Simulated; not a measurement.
An input (PBE (plane waves to 420 eV, PAW, without spin-orbit coupling)):

Input:
```yaml
crystal:
  lattice:
    - [4.0671225561, 0, 0]
    - [0, 4.0671225561, 0]
    - [2.0335612781, -2.0335612781, 2.7706744538]
  atoms:
    - { symbol: Ag, position: [0, 0, 0] }
    - { symbol: Cl, position: [0.5, 0.5, 0] }
basis: { ecutwfc: 420, ecutrho_ratio: 4, xc_grid: 2, fft_grid_basis: typed }
kpoints: { mp_grid: { grid: [10, 10, 10] } }
hamiltonian:
  xc: pbe
  dispersion: none
  pseudopotentials: { kind: paw }
scf: { occupations: { method: fermi_dirac, width: 0.05 } }
relax: { f_tol: 0.005, max_steps: 50, cell: { stress_tol: 0.01, fix: [a, b, gamma] } }
output: { forces: true, stress: true }
checkpoint: { write: state.ck, write_every: 1000 }
```

Problem. Which symmetry and how many k-points will the program report, and about how many plane waves at Γ?

Solution. Space group I4/mmm (ITA 139) with 16 operations, k-points 102 of 1000, and 925 plane waves at Γ.

Problem. And the final pressure?

Solution. -0.46 GPa (compression positive).

The cells carry an imposed strain or load. No phonon test of stability was made. The cell was made from AgCl in the rock salt structure (space group Fm-3m, No. 225) by this change: biaxial strain +2.50 %, plane normal [001], relaxed out of plane.
